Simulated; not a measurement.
# A self-consistent single point of InBi (P4/nmm, 4 atoms in the cell) with the unnamed code

Method: PBEsol, PAW files made with PBE (plane waves; the unnamed code).

Input as run:

Unnamed-code input:
```yaml
crystal:
  lattice:
    - [4.847962, 0.000000, 0.000000]
    - [0.000000, 4.847962, 0.000000]
    - [0.000000, 0.000000, 5.155435]
  atoms:
    - { symbol: In, position: [0.500000, 0.500000, 0.000000] }
    - { symbol: In, position: [0.000000, 0.000000, 0.000000] }
    - { symbol: Bi, position: [0.500000, 0.000000, 0.360010] }
    - { symbol: Bi, position: [0.000000, 0.500000, 0.639990] }
kpoints:
  mp_grid: { grid: [5, 5, 5] }
hamiltonian:
  xc: pbesol
  pseudopotentials: { paw: { folder: ./paw }, kind: paw }
scf:
  occupations: { method: gaussian, width: 0.272 }
output:
  forces: true
  eigenvalues: true
  stress: true
```

Output, abridged:

```
WARN basis.ecutwfc = 420 eV, the default
WARN dft: RAYON_NUM_THREADS=1 ignored (pool sized by the plan → 1); use --threads N
Pseudopotentials: kind: paw
Pseudopotential: In, paw, valence charge 13
Pseudopotential: Bi, paw, valence charge 15
Crystal: 4 atoms, lattice volume = 121.167 Å³
Basis set: ecut = 420 eV, 2341 PW (Γ), exchange–correlation on 72×72×72 points (8 copies of the dense FFT grid, shifted against one another)
Bands: 34, of which v1, the nominal top of the filled ones, is band 28 counted from 1 (27 counted from 0)
Symmetry: 16 space group operations
Space group: P4/nmm (ITA 129), of the structure as read, at distance tolerance 4.9e-5 Å
k-points: 18 of 125
PAW frozen core: In, regenerated for the run's functional, and the local potential with it
PAW frozen core: Bi, regenerated for the run's functional, and the local potential with it
Initial density: superposition of atomic densities (chi_scale 0.1, normalization cell, long waves kept (reshape's long-wave potential 0.00 eV rms))
Initial wavefunctions: pseudopotential atomic-orbital guess
Eigensolver: davidson
Functional: x = pbesol(κ = 0.804, μ = 0.12345679012345678), c = pbesol(β = 0.046)
SCF iter   1: F=—  HF=-35540.153151 eV  |F-HF|=—  |Δ(HF+E_count)|=         —  Δρ=1.70e-2  dr2=7.54e-1  ethr=3.10e-3  ⟨swp⟩=6.6  Hψ=2575  notcnv=0
all-band conjugate gradients solve this SCF's bands
preconditioner: auto → Kerker (q_TF=auto, 2.399 Å⁻¹)
SCF iter   2: F=—  HF=-35540.017885 eV  |F-HF|=—  |Δ(HF+E_count)|=   1.35e-1  Δρ=1.08e-2  dr2=3.30e-1  ethr=1.35e-3  ⟨swp⟩=1.0  Hψ=756  notcnv=0
SCF iter   3: F=—  HF=-35539.930148 eV  |F-HF|=—  |Δ(HF+E_count)|=   8.77e-2  Δρ=1.72e-3  dr2=9.47e-3  ethr=5.90e-4  ⟨swp⟩=2.3  Hψ=810  notcnv=0
SCF iter   4: F=—  HF=-35539.928930 eV  |F-HF|=—  |Δ(HF+E_count)|=   1.22e-3  Δρ=5.70e-4  dr2=9.98e-4  ethr=1.69e-5  ⟨swp⟩=2.1  Hψ=753  notcnv=0  defer=1
SCF iter   5: F=—  HF=-35539.928739 eV  |F-HF|=—  |Δ(HF+E_count)|=   1.91e-4  Δρ=1.43e-4  dr2=4.95e-5  ethr=1.78e-6  ⟨swp⟩=2.0  Hψ=716  notcnv=0  defer=1
SCF iter   6: F=—  HF=-35539.928721 eV  |F-HF|=—  |Δ(HF+E_count)|=   1.81e-5  Δρ=3.35e-5  dr2=2.03e-6  ethr=8.84e-8  ⟨swp⟩=2.3  Hψ=947  notcnv=0  defer=16
SCF iter   7: F=—  HF=-35539.928721 eV  |F-HF|=—  |Δ(HF+E_count)|=   6.86e-8  Δρ=1.18e-5  dr2=1.58e-7  ethr=3.63e-9  ⟨swp⟩=2.2  Hψ=970  notcnv=0  defer=16
SCF iter   8: F=-35539.928721 eV  HF=-35539.928721 eV  |F-HF|=1.26e-8  |Δ(HF+E_count)|=   6.69e-9  Δρ=3.58e-6  dr2=1.87e-8  ethr=1.79e-10  ⟨swp⟩=8.9  Hψ=2447  notcnv=0
SCF 1 converged in 8 iterations: F = -35539.928721 eV  dr2 = 1.87e-8
SCF converged after 8 iterations
Free energy (F): -35539.928721 eV
Harris-Foulkes:  -35539.928721 eV  (|F-HF|=1.26e-8)
Internal energy: -35539.894195 eV  (E = F + TS)
E sigma→0 (E₀):  -35539.911458 eV
Entropy (-TS):   -0.034526 eV (-8.632 meV/atom)
Fermi energy:    9.808225 eV
--- Per-component energies (eV) ---
  E_band       = -261.705454
  E_kinetic    = 944.364547
  E_local      = -4788.744173  (includes V_loc(G=0)·N_el)
  E_nonlocal   = 1476.673516
  E_hartree    = 1844.241743
  E_xc         = -585.669874
  E_vxc        = -442.757836  (∫ρ·V_xc dr)
  E_paw        = -29290.923616  (= ΣΔE_a)
  E_vpaw       = -1139.721377  (= ΣTr[D̂ρ^β])
  E_aug_tail   = 0.000677  (compensation charges beyond the density's cutoff)
  E_ewald      = -5140.488410
  E_core_change = 0.651396  (= ΣΔE_core)
  E_smearing   = -0.034526  (= −TS)
  E_closure    = -0.000000  (closes the sum)
  Σ components = -35539.928721   (vs F -35539.928721, Δ=0.00e0)
--- Forces (eV/Å), atoms counted from 1 ---
  atom   1  In     0.00000000     0.00000000     0.00000000
  atom   2  In     0.00000000     0.00000000     0.00000000
  atom   3  Bi     0.00000000     0.00000000     0.42270196
  atom   4  Bi     0.00000000     0.00000000    -0.42270196
  max |Σ_I F_I| component: 5.55e-17 eV/Å
--- Stress (GPa, compression-positive) ---
        0.342290       0.000000       0.000000
        0.000000       0.342290       0.000000
        0.000000       0.000000       0.024363
  P = ⅓ Tr σ = 0.2363 GPa (2.363 kbar)
  The stress holds the Pulay correction. Without it, at fixed plane waves, as pw.x and ABINIT print it: P = 0.2207 GPa
--- Band table (eV; the first three rows and the last of 18) ---
  k-point 0: bands = ["-12.6362", "-12.6341", "-12.6142", "-12.6142", "-12.5977", "-12.5977", "-12.5929", "-12.5901", "-12.5865", "-12.5544", "-4.6952", "-4.6862", "-4.5607", "-4.5459", "-4.5459", "-4.4544", "-4.4544", "-4.4116", "-4.4066", [...]
  k-point 1: bands = ["-12.6356", "-12.6334", "-12.6139", "-12.6139", "-12.5981", "-12.5981", "-12.5934", "-12.5894", "-12.5858", "-12.5549", "-4.6966", "-4.6863", "-4.5581", "-4.5496", "-4.5496", "-4.4555", "-4.4555", "-4.4117", "-4.4048", [...]
  k-point 2: bands = ["-12.6347", "-12.6323", "-12.6133", "-12.6133", "-12.5988", "-12.5988", "-12.5942", "-12.5882", "-12.5846", "-12.5558", "-4.6984", "-4.6864", "-4.5557", "-4.5557", "-4.5543", "-4.4573", "-4.4573", "-4.4118", "-4.4020", [...]
  k-point 17: bands = ["-12.6210", "-12.6162", "-12.6143", "-12.6082", "-12.6068", "-12.6017", "-12.5987", "-12.5865", "-12.5780", "-12.5757", "-4.6459", "-4.6439", "-4.6014", "-4.5734", "-4.5097", "-4.4886", "-4.4508", "-4.4416", "-4.4040", [...]
```

The run converged in 8 iterations.

The starting cell comes from a database of computed structures (which also holds hypothetical and non-ambient phases and stackings), without a prior relaxation at this level. Its lattice was rescaled by a random factor within 2.5 % of one. Spin-orbit coupling is off. The unnamed code's pressure includes its estimate of the finite-basis (Pulay) stress.
